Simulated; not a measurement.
**(Ce,Sn)O2: CeSnO4**

A 24-atom cell of (Ce,Sn)O2 started in the polar orthorhombic (Pca2_1) structure, site fractions Ce 0.500, Sn 0.500, short-range order 0.00 among the nearest mixed sites of the first mixed sublattice (0 is random, a negative value favours unlike neighbours), space group P2 at the end.

Levels used, each named beside its values: PBE (plane waves to 420 eV, PAW); HSE06 (plane waves to 420 eV, PAW). Geometries and values that name no level are of the first. Spin–orbit coupling is left out; the runs are not spin-polarised; cerium has no Hubbard term. Its k-point mesh 4×2×4, Fermi–Dirac width 0.01 eV. HSE06 ran on meshes of its own (3×2×3); its edges and gaps are taken over the mesh and over extra points off it, mostly where PBE has its edges.

- volume per atom = 13.41 Å³
- Ce–O bonds (within 1.22 times the sum of covalent radii) = 2.424 Å on average, from 2.177 to 2.970 (32)
- O–Sn bonds (within 1.22 times the sum of covalent radii) = 2.115 Å on average, from 2.019 to 2.223 (24)
- check of the structure type = not passed: over a tenth of the atoms count other neighbours than the ideal type within 1.2 times their shortest bond (scaled by covalent radii), so no mixing enthalpy is given
- PBE gap over the mesh and listed points off it = 1.83 eV
- HSE06 gap (3×2×3 mesh) = 3.46 eV

```yaml
crystal:
  lattice:
    - [5.66027, 0.00105, 0.00033]
    - [0.00037, 10.48092, 0.05611]
    - [0.00060, 0.02698, 5.42699]
  atoms:
    - { symbol: Sn, position: [0.56016, 0.36625, 0.25973] }
    - { symbol: Sn, position: [0.56013, 0.88372, 0.32958] }
    - { symbol: Ce, position: [0.96877, 0.37036, 0.76738] }
    - { symbol: Ce, position: [0.96875, 0.87959, 0.82173] }
    - { symbol: Sn, position: [0.43217, 0.12503, 0.79465] }
    - { symbol: Ce, position: [0.48417, 0.62499, 0.79466] }
    - { symbol: Sn, position: [0.07970, 0.12497, 0.29463] }
    - { symbol: Ce, position: [0.01641, 0.62498, 0.29463] }
    - { symbol: O, position: [0.78895, 0.49638, 0.03882] }
    - { symbol: O, position: [0.85307, 0.98701, 0.16860] }
    - { symbol: O, position: [0.68677, 0.49051, 0.53128] }
    - { symbol: O, position: [0.64403, 0.99270, 0.64119] }
    - { symbol: O, position: [0.15659, 0.03003, 0.61523] }
    - { symbol: O, position: [0.18225, 0.52071, 0.59985] }
    - { symbol: O, position: [0.34574, 0.00391, 0.11440] }
    - { symbol: O, position: [0.30753, 0.48341, 0.09621] }
    - { symbol: O, position: [0.34563, 0.24617, 0.47500] }
    - { symbol: O, position: [0.30736, 0.76670, 0.49322] }
    - { symbol: O, position: [0.15681, 0.22012, 0.97433] }
    - { symbol: O, position: [0.18229, 0.72934, 0.98956] }
    - { symbol: O, position: [0.64418, 0.25726, 0.94808] }
    - { symbol: O, position: [0.68674, 0.75943, 0.05803] }
    - { symbol: O, position: [0.85292, 0.26289, 0.42071] }
    - { symbol: O, position: [0.78884, 0.75354, 0.55050] }
```
